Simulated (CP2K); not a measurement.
CP2K run on GaN in the rocksalt structure (Fm-3m, 2 atoms in the cell; a high-pressure phase, not the ambient wurtzite): self-consistent single point.

Method: LDA (Pade form), GPW, DZVP-MOLOPT-SR-GTH basis, GTH-PADE potentials (GTH_POTENTIALS) run with CP2K 2026.2.

```
CELL_PARAMETERS angstrom
      3.01968     0.00000     0.00000
      1.50984     2.61512     0.00000
      1.50984     0.87171     2.46556
ATOMIC_POSITIONS crystal
  Ga 0.00000 0.00000 0.00000
  N  0.50000 0.50000 0.50000
```

Reference input (self-consistent single point, DFT PBEsol, GPW, DZVP-MOLOPT-SR-GTH basis, GTH-PBE potentials (GTH_POTENTIALS)): CUTOFF = 600 Ry; REL_CUTOFF = 40 Ry; SMEAR/METHOD = FERMI_DIRAC; ELECTRONIC_TEMPERATURE = 580.23 K; KPOINTS/SCHEME = MONKHORST-PACK 9 9 9; XC_FUNCTIONAL = PBE:PBESOL; Ga/BASIS_SET = DZVP-MOLOPT-SR-GTH-q13; Ga/POTENTIAL = GTH-PBE-q13; N/BASIS_SET = DZVP-MOLOPT-SR-GTH-q5; N/POTENTIAL = GTH-PBE-q5; METHOD = GPW; EPS_DEFAULT = 1e-10. This run's input differs from it in these lines:

```diff
@@ -42,6 +42,3 @@
     &XC
-      &XC_FUNCTIONAL
-        &PBE
-          PARAMETRIZATION PBESOL
-        &END PBE
+      &XC_FUNCTIONAL PADE
       &END XC_FUNCTIONAL
@@ -77,3 +74,3 @@
       BASIS_SET DZVP-MOLOPT-SR-GTH-q13
-      POTENTIAL GTH-PBE-q13
+      POTENTIAL GTH-PADE-q13
     &END KIND
@@ -81,3 +78,3 @@
       BASIS_SET DZVP-MOLOPT-SR-GTH-q5
-      POTENTIAL GTH-PBE-q5
+      POTENTIAL GTH-PADE-q5
     &END KIND
```

Output (repeated stretches shortened):

```
 SCF WAVEFUNCTION OPTIMIZATION

  Step     Update method      Time    Convergence         Total energy    Change
     1 NoMix/Diag. 0.40E+00      -     1.82374873       -84.7321380458 -8.47E+01
     2 Broy./Diag. 0.40E+00      -     0.29698746       -83.8637284244  8.68E-01
     3 Broy./Diag. 0.40E+00      -     0.01182167       -84.6457802889 -7.82E-01
     4 Broy./Diag. 0.40E+00      -     0.03106845       -84.5024414446  1.43E-01
     5 Broy./Diag. 0.40E+00      -     0.00088133       -84.4943583357  8.08E-03
     6 Broy./Diag. 0.40E+00      -     0.00016785       -84.4958934525 -1.54E-03
     7 Broy./Diag. 0.40E+00      -     0.00005304       -84.4964413048 -5.48E-04
     8 Broy./Diag. 0.40E+00      -     0.00000981       -84.4962432351  1.98E-04
     9 Broy./Diag. 0.40E+00      -     0.00000164       -84.4962469401 -3.71E-06
    10 Broy./Diag. 0.40E+00      -     0.00000029       -84.4962468226  1.17E-07
  *** SCF run converged in    10 steps ***

  Overlap energy of the core charge distribution:               0.00000000012798
  Self energy of the core charge distribution:               -121.68145713383993
  Core Hamiltonian energy:                                     36.30401424713867
  Hartree energy:                                              13.40815240478478
  Exchange-correlation energy:                                -12.52693363726092
  Electronic entropic energy:                                  -0.00002270377783
  Fermi energy:                                                 0.30090456452144

  Total energy:                                               -84.49624682262763
  Total energy (extrapolated to T->0):                        -84.49623547073871

   [... lines left out ...]

 STRESS| Analytical stress tensor [bar]
 STRESS|                        x                   y                   z
 STRESS|      x       -1.02979795611E+05   9.10464170710E+01   6.43795629564E+01
 STRESS|      y        9.10464170710E+01  -1.03086281090E+05   3.75367476705E+01
 STRESS|      z        6.43795629564E+01   3.75367476705E+01  -1.03113219416E+05
 STRESS| 1/3 Trace                                            -1.03059765373E+05
```

The run converged in 10 iterations. Against the reference run the pressure goes from -4.01 to -10.31 GPa and the gap on the mesh goes from 0.429 to 0.327 eV.

The starting cell comes from a database of computed structures (which also holds hypothetical and non-ambient phases and stackings), without a prior relaxation at this level. Values carry the incompleteness of an atom-centred basis. With a pressure of about -10 GPa the cell is away from its equilibrium volume at this level.

Cost on one core of a shared machine: roughly 80 s.
